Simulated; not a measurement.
Cell and atoms of liquid or glassy (it is in mid-quench) C$_{120}$B$_{12}$: The frame is taken from the quench, at a set temperature of 1935 K (mean kinetic temperature of the ramp that ends there 2068 K), run with the CHGNet potential and a short-range wall. The volume is set by the preparation, not predicted. It is a model cell: composition and starting density were chosen by hand, and all elements were melted together. Levels lie close to the Fermi energy in this frame, and no moments were tried. The stretch lasted under a few ps.

```yaml
crystal:
  lattice:
    - [10.43793, 0.00000, 0.00000]
    - [0.00000, 10.43793, 0.00000]
    - [0.00000, 0.00000, 10.43793]
  atoms:
    - { symbol: C, position: [0.18957, 0.79549, 0.38880] }
    - { symbol: C, position: [0.47639, 0.36844, 0.09594] }
    - { symbol: C, position: [0.68051, 0.08646, 0.11885] }
    - { symbol: C, position: [0.62513, 0.25358, 0.25587] }
    - { symbol: C, position: [0.52324, 0.24034, 0.90929] }
    - { symbol: C, position: [0.97414, 0.01023, 0.41679] }
    - { symbol: C, position: [0.94213, 0.34387, 0.19891] }
    - { symbol: C, position: [0.07875, 0.05446, 0.32924] }
    - { symbol: C, position: [0.55465, 0.37451, 0.49071] }
    - { symbol: C, position: [0.86875, 0.88305, 0.82980] }
    - { symbol: C, position: [0.63999, 0.94663, 0.29527] }
    - { symbol: C, position: [0.23692, 0.19466, 0.22152] }
    - { symbol: C, position: [0.38577, 0.81842, 0.95674] }
    - { symbol: C, position: [0.88168, 0.96050, 0.60026] }
    - { symbol: C, position: [0.13130, 0.35789, 0.61398] }
    - { symbol: C, position: [0.24202, 0.63995, 0.23368] }
    - { symbol: C, position: [0.10363, 0.25587, 0.02976] }
    - { symbol: C, position: [0.85262, 0.39503, 0.28359] }
    - { symbol: C, position: [0.55650, 0.64484, 0.40683] }
    - { symbol: C, position: [0.30005, 0.48381, 0.04691] }
    - { symbol: C, position: [0.54150, 0.10611, 0.63284] }
    - { symbol: C, position: [0.52567, 0.72732, 0.84175] }
    - { symbol: C, position: [0.06789, 0.57847, 0.49476] }
    - { symbol: C, position: [0.74999, 0.23226, 0.62879] }
    - { symbol: C, position: [0.90983, 0.38231, 0.73100] }
    - { symbol: C, position: [0.27844, 0.71101, 0.33442] }
    - { symbol: C, position: [0.21213, 0.87658, 0.63278] }
    - { symbol: C, position: [0.20435, 0.90073, 0.05279] }
    - { symbol: C, position: [0.55228, 0.11770, 0.40865] }
    - { symbol: C, position: [0.10748, 0.50834, 0.86419] }
    - { symbol: C, position: [0.65570, 0.19740, 0.37911] }
    - { symbol: C, position: [0.18800, 0.63158, 0.56408] }
    - { symbol: C, position: [0.17802, 0.77080, 0.88210] }
    - { symbol: C, position: [0.12316, 0.21673, 0.59995] }
    - { symbol: C, position: [0.06203, 0.01346, 0.19847] }
    - { symbol: C, position: [0.54956, 0.25436, 0.04231] }
    - { symbol: C, position: [0.98140, 0.86502, 0.43284] }
    - { symbol: C, position: [0.10794, 0.84814, 0.97741] }
    - { symbol: C, position: [0.91097, 0.55684, 0.03878] }
    - { symbol: C, position: [0.34066, 0.30958, 0.62887] }
    - { symbol: C, position: [0.31580, 0.72974, 0.87777] }
    - { symbol: C, position: [0.87438, 0.27562, 0.64934] }
    - { symbol: C, position: [0.50766, 0.80350, 0.95226] }
    - { symbol: C, position: [0.01498, 0.43147, 0.67874] }
    - { symbol: C, position: [0.33026, 0.06597, 0.68401] }
    - { symbol: C, position: [0.20780, 0.97479, 0.71052] }
    - { symbol: C, position: [0.34092, 0.94690, 0.46931] }
    - { symbol: C, position: [0.32919, 0.07223, 0.54451] }
    - { symbol: C, position: [0.52828, 0.47140, 0.18083] }
    - { symbol: C, position: [0.62491, 0.42694, 0.25474] }
    - { symbol: C, position: [0.05813, 0.61282, 0.82549] }
    - { symbol: C, position: [0.50577, 0.67132, 0.28015] }
    - { symbol: C, position: [0.83009, 0.93904, 0.15897] }
    - { symbol: C, position: [0.51831, 0.08407, 0.86599] }
    - { symbol: C, position: [0.77790, 0.72868, 0.34337] }
    - { symbol: C, position: [0.08979, 0.99862, 0.77837] }
    - { symbol: C, position: [0.84781, 0.33281, 0.42255] }
    - { symbol: C, position: [0.97861, 0.86618, 0.02087] }
    - { symbol: C, position: [0.78413, 0.57455, 0.67524] }
    - { symbol: C, position: [0.98446, 0.53148, 0.58654] }
    - { symbol: C, position: [0.32456, 0.92132, 0.00601] }
    - { symbol: C, position: [0.33495, 0.58093, 0.13414] }
    - { symbol: C, position: [0.89406, 0.83506, 0.53378] }
    - { symbol: C, position: [0.05303, 0.78513, 0.35145] }
    - { symbol: C, position: [0.67193, 0.11083, 0.65136] }
    - { symbol: C, position: [0.46713, 0.14207, 0.51695] }
    - { symbol: C, position: [0.10512, 0.22910, 0.77949] }
    - { symbol: C, position: [0.67160, 0.64445, 0.66602] }
    - { symbol: C, position: [0.44811, 0.58054, 0.19517] }
    - { symbol: C, position: [0.11352, 0.13306, 0.98756] }
    - { symbol: C, position: [0.09658, 0.58713, 0.23949] }
    - { symbol: C, position: [0.71634, 0.63184, 0.90337] }
    - { symbol: C, position: [0.39378, 0.66485, 0.78905] }
    - { symbol: C, position: [0.37439, 0.04047, 0.08128] }
    - { symbol: C, position: [0.57505, 0.78346, 0.20879] }
    - { symbol: C, position: [0.27852, 0.53946, 0.60632] }
    - { symbol: C, position: [0.96511, 0.93874, 0.14249] }
    - { symbol: C, position: [0.95895, 0.27069, 0.43546] }
    - { symbol: C, position: [0.82423, 0.71283, 0.48343] }
    - { symbol: C, position: [0.59275, 0.72519, 0.06983] }
    - { symbol: C, position: [0.99560, 0.34502, 0.97641] }
    - { symbol: C, position: [0.53535, 0.97749, 0.36899] }
    - { symbol: C, position: [0.37739, 0.55057, 0.70752] }
    - { symbol: C, position: [0.15457, 0.16583, 0.35679] }
    - { symbol: C, position: [0.20130, 0.14114, 0.51971] }
    - { symbol: C, position: [0.25142, 0.40685, 0.60413] }
    - { symbol: C, position: [0.64383, 0.22134, 0.13293] }
    - { symbol: C, position: [0.64543, 0.02506, 0.88176] }
    - { symbol: C, position: [0.91311, 0.39314, 0.06594] }
    - { symbol: C, position: [0.24037, 0.88114, 0.49425] }
    - { symbol: C, position: [0.18485, 0.74386, 0.65498] }
    - { symbol: C, position: [0.08969, 0.10491, 0.86443] }
    - { symbol: C, position: [0.97043, 0.20614, 0.56485] }
    - { symbol: C, position: [0.10297, 0.73862, 0.76633] }
    - { symbol: C, position: [0.44634, 0.35446, 0.87596] }
    - { symbol: C, position: [0.75657, 0.89628, 0.03766] }
    - { symbol: C, position: [0.42679, 0.89607, 0.37856] }
    - { symbol: C, position: [0.70125, 0.66300, 0.03598] }
    - { symbol: C, position: [0.40029, 0.41318, 0.98166] }
    - { symbol: C, position: [0.47296, 0.05960, 0.73880] }
    - { symbol: C, position: [0.40501, 0.76516, 0.32716] }
    - { symbol: C, position: [0.15760, 0.27744, 0.15713] }
    - { symbol: C, position: [0.81435, 0.63446, 0.26670] }
    - { symbol: C, position: [0.82095, 0.96068, 0.72898] }
    - { symbol: C, position: [0.80087, 0.60780, 0.11915] }
    - { symbol: C, position: [0.86849, 0.60791, 0.59154] }
    - { symbol: C, position: [0.04595, 0.64442, 0.34719] }
    - { symbol: C, position: [0.06222, 0.32196, 0.23295] }
    - { symbol: C, position: [0.65356, 0.97729, 0.01468] }
    - { symbol: C, position: [0.73167, 0.01835, 0.22638] }
    - { symbol: C, position: [0.17253, 0.50804, 0.01080] }
    - { symbol: C, position: [0.85632, 0.85632, 0.95165] }
    - { symbol: C, position: [0.93905, 0.05952, 0.53838] }
    - { symbol: C, position: [0.06812, 0.26944, 0.36910] }
    - { symbol: C, position: [0.16707, 0.03330, 0.09653] }
    - { symbol: C, position: [0.71912, 0.03856, 0.76699] }
    - { symbol: C, position: [0.43525, 0.29814, 0.51514] }
    - { symbol: C, position: [0.83484, 0.50157, 0.76784] }
    - { symbol: C, position: [0.64496, 0.66360, 0.79737] }
    - { symbol: C, position: [0.27941, 0.09048, 0.15380] }
    - { symbol: B, position: [0.82374, 0.55058, 0.90673] }
    - { symbol: B, position: [0.46369, 0.10571, 0.99971] }
    - { symbol: B, position: [0.56507, 0.46911, 0.37890] }
    - { symbol: B, position: [0.04797, 0.37917, 0.83594] }
    - { symbol: B, position: [0.06459, 0.56096, 0.09353] }
    - { symbol: B, position: [0.64028, 0.68942, 0.51483] }
    - { symbol: B, position: [0.02084, 0.86510, 0.81192] }
    - { symbol: B, position: [0.76193, 0.50164, 0.22108] }
    - { symbol: B, position: [0.71012, 0.28888, 0.48510] }
    - { symbol: B, position: [0.25658, 0.20117, 0.71338] }
    - { symbol: B, position: [0.72526, 0.83389, 0.26028] }
    - { symbol: B, position: [0.45609, 0.41746, 0.70695] }
```

Computed with PBE, scalar-relativistic without spin-orbit coupling (plane waves to 420 eV, PAW). Sampling: one k-point at (1/4, 1/4, 1/4); Fermi-Dirac width 0.1 eV; no spin polarisation. One k-point is coarse where levels lie close to the Fermi energy, as here: forces can move by some tenths of an eV/Å on a denser mesh.

Q: What static pressure (without the ions' kinetic part) does the frame have on this sampling and cutoff?

A: 6.40 GPa

Q: Predict the force on each atom.

A: 
```json
[
 {"atom": "C1", "Fx": "-1.74", "Fy": "0.21", "Fz": "1.25"},
 {"atom": "C2", "Fx": "0.60", "Fy": "0.73", "Fz": "-2.95"},
 {"atom": "C3", "Fx": "-1.74", "Fy": "-0.07", "Fz": "-0.72"},
 {"atom": "C4", "Fx": "2.49", "Fy": "4.65", "Fz": "2.41"},
 {"atom": "C5", "Fx": "0.01", "Fy": "0.10", "Fz": "0.02"},
 {"atom": "C6", "Fx": "4.61", "Fy": "-1.71", "Fz": "0.31"},
 {"atom": "C7", "Fx": "-3.70", "Fy": "4.21", "Fz": "-2.37"},
 {"atom": "C8", "Fx": "-3.90", "Fy": "-1.43", "Fz": "-2.50"},
 {"atom": "C9", "Fx": "-1.55", "Fy": "-1.38", "Fz": "0.04"},
 {"atom": "C10", "Fx": "3.50", "Fy": "-0.58", "Fz": "-4.87"},
 {"atom": "C11", "Fx": "1.35", "Fy": "-0.35", "Fz": "0.36"},
 {"atom": "C12", "Fx": "-0.17", "Fy": "1.82", "Fz": "3.19"},
 {"atom": "C13", "Fx": "-5.46", "Fy": "0.55", "Fz": "-0.32"},
 {"atom": "C14", "Fx": "-2.31", "Fy": "-2.92", "Fz": "3.23"},
 {"atom": "C15", "Fx": "-2.04", "Fy": "1.60", "Fz": "-0.48"},
 {"atom": "C16", "Fx": "-3.33", "Fy": "-5.25", "Fz": "-3.68"},
 {"atom": "C17", "Fx": "-1.00", "Fy": "1.74", "Fz": "0.70"},
 {"atom": "C18", "Fx": "-0.72", "Fy": "-1.50", "Fz": "2.12"},
 {"atom": "C19", "Fx": "0.56", "Fy": "-4.19", "Fz": "0.60"},
 {"atom": "C20", "Fx": "-1.39", "Fy": "2.54", "Fz": "-3.26"},
 {"atom": "C21", "Fx": "-1.29", "Fy": "-1.05", "Fz": "0.74"},
 {"atom": "C22", "Fx": "-0.14", "Fy": "-3.60", "Fz": "-2.74"},
 {"atom": "C23", "Fx": "2.50", "Fy": "2.02", "Fz": "-1.34"},
 {"atom": "C24", "Fx": "-3.87", "Fy": "-3.13", "Fz": "-2.11"},
 {"atom": "C25", "Fx": "-4.03", "Fy": "-1.24", "Fz": "0.70"},
 {"atom": "C26", "Fx": "2.55", "Fy": "3.83", "Fz": "-0.19"},
 {"atom": "C27", "Fx": "-1.13", "Fy": "-8.41", "Fz": "-6.10"},
 {"atom": "C28", "Fx": "-2.36", "Fy": "4.54", "Fz": "-1.45"},
 {"atom": "C29", "Fx": "-2.57", "Fy": "-5.58", "Fz": "-0.09"},
 {"atom": "C30", "Fx": "3.22", "Fy": "-1.71", "Fz": "3.53"},
 {"atom": "C31", "Fx": "-1.16", "Fy": "1.33", "Fz": "-1.32"},
 {"atom": "C32", "Fx": "0.35", "Fy": "-1.01", "Fz": "0.55"},
 {"atom": "C33", "Fx": "-0.25", "Fy": "-3.11", "Fz": "0.15"},
 {"atom": "C34", "Fx": "-4.27", "Fy": "1.59", "Fz": "2.99"},
 {"atom": "C35", "Fx": "1.29", "Fy": "0.20", "Fz": "0.96"},
 {"atom": "C36", "Fx": "-1.33", "Fy": "3.06", "Fz": "1.18"},
 {"atom": "C37", "Fx": "-2.82", "Fy": "2.69", "Fz": "-0.57"},
 {"atom": "C38", "Fx": "1.35", "Fy": "-3.08", "Fz": "-0.03"},
 {"atom": "C39", "Fx": "-1.18", "Fy": "-2.80", "Fz": "0.94"},
 {"atom": "C40", "Fx": "2.43", "Fy": "1.68", "Fz": "-0.21"},
 {"atom": "C41", "Fx": "-3.72", "Fy": "3.17", "Fz": "0.96"},
 {"atom": "C42", "Fx": "0.29", "Fy": "-1.58", "Fz": "2.24"},
 {"atom": "C43", "Fx": "9.37", "Fy": "-5.20", "Fz": "0.51"},
 {"atom": "C44", "Fx": "6.28", "Fy": "2.39", "Fz": "-7.65"},
 {"atom": "C45", "Fx": "-2.37", "Fy": "-0.19", "Fz": "4.47"},
 {"atom": "C46", "Fx": "-0.27", "Fy": "4.45", "Fz": "3.29"},
 {"atom": "C47", "Fx": "2.02", "Fy": "2.25", "Fz": "-1.33"},
 {"atom": "C48", "Fx": "2.21", "Fy": "1.09", "Fz": "-2.50"},
 {"atom": "C49", "Fx": "-5.29", "Fy": "-3.38", "Fz": "-4.47"},
 {"atom": "C50", "Fx": "2.63", "Fy": "-1.59", "Fz": "2.13"},
 {"atom": "C51", "Fx": "1.58", "Fy": "4.26", "Fz": "-2.34"},
 {"atom": "C52", "Fx": "-0.03", "Fy": "6.61", "Fz": "1.85"},
 {"atom": "C53", "Fx": "-2.46", "Fy": "-2.59", "Fz": "0.58"},
 {"atom": "C54", "Fx": "0.53", "Fy": "2.62", "Fz": "0.05"},
 {"atom": "C55", "Fx": "3.34", "Fy": "-0.29", "Fz": "2.80"},
 {"atom": "C56", "Fx": "3.31", "Fy": "-2.52", "Fz": "1.16"},
 {"atom": "C57", "Fx": "-2.77", "Fy": "3.82", "Fz": "-5.20"},
 {"atom": "C58", "Fx": "0.23", "Fy": "0.30", "Fz": "1.36"},
 {"atom": "C59", "Fx": "-2.35", "Fy": "0.22", "Fz": "-1.32"},
 {"atom": "C60", "Fx": "-0.37", "Fy": "2.98", "Fz": "-0.94"},
 {"atom": "C61", "Fx": "0.61", "Fy": "0.96", "Fz": "4.68"},
 {"atom": "C62", "Fx": "-3.03", "Fy": "0.77", "Fz": "3.71"},
 {"atom": "C63", "Fx": "0.20", "Fy": "0.30", "Fz": "-2.03"},
 {"atom": "C64", "Fx": "2.66", "Fy": "-1.19", "Fz": "2.67"},
 {"atom": "C65", "Fx": "3.99", "Fy": "4.79", "Fz": "2.77"},
 {"atom": "C66", "Fx": "-0.74", "Fy": "3.03", "Fz": "0.61"},
 {"atom": "C67", "Fx": "4.67", "Fy": "-1.24", "Fz": "0.78"},
 {"atom": "C68", "Fx": "-1.92", "Fy": "0.46", "Fz": "0.70"},
 {"atom": "C69", "Fx": "4.26", "Fy": "-1.76", "Fz": "-0.32"},
 {"atom": "C70", "Fx": "0.85", "Fy": "-2.37", "Fz": "1.47"},
 {"atom": "C71", "Fx": "4.70", "Fy": "0.98", "Fz": "-3.33"},
 {"atom": "C72", "Fx": "0.16", "Fy": "0.82", "Fz": "2.02"},
 {"atom": "C73", "Fx": "2.60", "Fy": "0.67", "Fz": "0.67"},
 {"atom": "C74", "Fx": "0.56", "Fy": "-1.93", "Fz": "-1.25"},
 {"atom": "C75", "Fx": "2.97", "Fy": "-2.97", "Fz": "-4.19"},
 {"atom": "C76", "Fx": "0.02", "Fy": "0.96", "Fz": "1.91"},
 {"atom": "C77", "Fx": "-1.76", "Fy": "-1.53", "Fz": "-1.47"},
 {"atom": "C78", "Fx": "0.13", "Fy": "-0.80", "Fz": "4.08"},
 {"atom": "C79", "Fx": "-2.33", "Fy": "1.75", "Fz": "3.16"},
 {"atom": "C80", "Fx": "-2.77", "Fy": "6.15", "Fz": "0.93"},
 {"atom": "C81", "Fx": "1.79", "Fy": "-2.23", "Fz": "0.74"},
 {"atom": "C82", "Fx": "1.17", "Fy": "2.97", "Fz": "-1.47"},
 {"atom": "C83", "Fx": "0.93", "Fy": "1.35", "Fz": "-1.10"},
 {"atom": "C84", "Fx": "3.67", "Fy": "-0.37", "Fz": "2.40"},
 {"atom": "C85", "Fx": "2.19", "Fy": "-1.13", "Fz": "-4.19"},
 {"atom": "C86", "Fx": "-2.08", "Fy": "1.17", "Fz": "-0.88"},
 {"atom": "C87", "Fx": "-0.14", "Fy": "-6.67", "Fz": "-1.85"},
 {"atom": "C88", "Fx": "-0.02", "Fy": "0.76", "Fz": "-1.14"},
 {"atom": "C89", "Fx": "2.82", "Fy": "0.84", "Fz": "-0.98"},
 {"atom": "C90", "Fx": "-4.34", "Fy": "-3.01", "Fz": "0.46"},
 {"atom": "C91", "Fx": "-1.71", "Fy": "2.07", "Fz": "-1.42"},
 {"atom": "C92", "Fx": "-0.10", "Fy": "2.01", "Fz": "-4.17"},
 {"atom": "C93", "Fx": "-0.26", "Fy": "-3.44", "Fz": "0.43"},
 {"atom": "C94", "Fx": "-2.69", "Fy": "-1.53", "Fz": "2.37"},
 {"atom": "C95", "Fx": "0.69", "Fy": "-0.90", "Fz": "-4.91"},
 {"atom": "C96", "Fx": "3.72", "Fy": "0.59", "Fz": "1.87"},
 {"atom": "C97", "Fx": "0.60", "Fy": "0.64", "Fz": "0.82"},
 {"atom": "C98", "Fx": "-0.76", "Fy": "-0.51", "Fz": "-0.79"},
 {"atom": "C99", "Fx": "0.05", "Fy": "0.37", "Fz": "4.11"},
 {"atom": "C100", "Fx": "-3.99", "Fy": "0.91", "Fz": "-2.94"},
 {"atom": "C101", "Fx": "-0.78", "Fy": "0.83", "Fz": "1.70"},
 {"atom": "C102", "Fx": "0.24", "Fy": "-0.53", "Fz": "-1.89"},
 {"atom": "C103", "Fx": "0.86", "Fy": "-1.85", "Fz": "-3.10"},
 {"atom": "C104", "Fx": "0.03", "Fy": "-0.92", "Fz": "1.34"},
 {"atom": "C105", "Fx": "-0.28", "Fy": "0.59", "Fz": "1.35"},
 {"atom": "C106", "Fx": "2.72", "Fy": "-0.58", "Fz": "-7.50"},
 {"atom": "C107", "Fx": "-2.60", "Fy": "0.24", "Fz": "2.88"},
 {"atom": "C108", "Fx": "-0.23", "Fy": "-0.99", "Fz": "5.68"},
 {"atom": "C109", "Fx": "2.78", "Fy": "3.44", "Fz": "-1.38"},
 {"atom": "C110", "Fx": "0.51", "Fy": "1.21", "Fz": "0.06"},
 {"atom": "C111", "Fx": "-0.84", "Fy": "0.57", "Fz": "-2.63"},
 {"atom": "C112", "Fx": "-0.87", "Fy": "0.67", "Fz": "4.07"},
 {"atom": "C113", "Fx": "0.52", "Fy": "2.37", "Fz": "-2.07"},
 {"atom": "C114", "Fx": "0.29", "Fy": "2.67", "Fz": "-5.42"},
 {"atom": "C115", "Fx": "-3.39", "Fy": "-1.61", "Fz": "1.94"},
 {"atom": "C116", "Fx": "-0.91", "Fy": "-0.76", "Fz": "0.01"},
 {"atom": "C117", "Fx": "3.36", "Fy": "-2.22", "Fz": "3.23"},
 {"atom": "C118", "Fx": "0.93", "Fy": "-4.56", "Fz": "5.30"},
 {"atom": "C119", "Fx": "-5.21", "Fy": "3.04", "Fz": "0.24"},
 {"atom": "C120", "Fx": "0.69", "Fy": "-1.03", "Fz": "-1.70"},
 {"atom": "B121", "Fx": "4.39", "Fy": "-1.80", "Fz": "-1.87"},
 {"atom": "B122", "Fx": "1.11", "Fy": "1.36", "Fz": "-0.30"},
 {"atom": "B123", "Fx": "0.69", "Fy": "2.70", "Fz": "3.87"},
 {"atom": "B124", "Fx": "-0.72", "Fy": "-4.54", "Fz": "0.06"},
 {"atom": "B125", "Fx": "-1.72", "Fy": "0.30", "Fz": "1.28"},
 {"atom": "B126", "Fx": "1.12", "Fy": "-1.24", "Fz": "1.69"},
 {"atom": "B127", "Fx": "-0.19", "Fy": "1.23", "Fz": "-3.02"},
 {"atom": "B128", "Fx": "-0.05", "Fy": "-2.47", "Fz": "2.87"},
 {"atom": "B129", "Fx": "0.65", "Fy": "0.85", "Fz": "0.65"},
 {"atom": "B130", "Fx": "1.19", "Fy": "0.90", "Fz": "0.20"},
 {"atom": "B131", "Fx": "-1.77", "Fy": "-0.65", "Fz": "0.46"},
 {"atom": "B132", "Fx": "-3.34", "Fy": "-0.76", "Fz": "2.78"}
]
```
(forces in eV/Å)
